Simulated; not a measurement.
Input:

```xyz
2
Lattice="0.0000 2.2363 2.2363 2.2363 0.0000 2.2363 2.2363 2.2363 0.0000" Properties=species:S:1:pos:R:3 pbc="T T T"
P      3.3544     3.3544     3.3544
B      0.0000     0.0000     0.0000
```

Zinc-blende BP, relaxed under a pressure of 9 GPa. No spin polarisation.

Level of theory: PBE, PAW, 420 eV (no spin-orbit coupling). Settings: 12×12×12 k-points, 0.05 eV Fermi–Dirac smearing.

**Question.** What is the computed band gap?

**Answer.** 1.17 eV.

**Question.** Predict the width of the top valence band.

**Answer.** 5.72 eV.

**Question.** What is the computed gap character?

**Answer.** Indirect, Γ → Γ–X (84 % along).

**Question.** Estimate the electron mass (principal values).

**Answer.** 0.23, 0.23, 1.4 mₑ.

Masses are band curvatures over ±0.01 Å⁻¹ around the edge. Each relaxation kept the symmetry of its starting cell; stability was not tested.
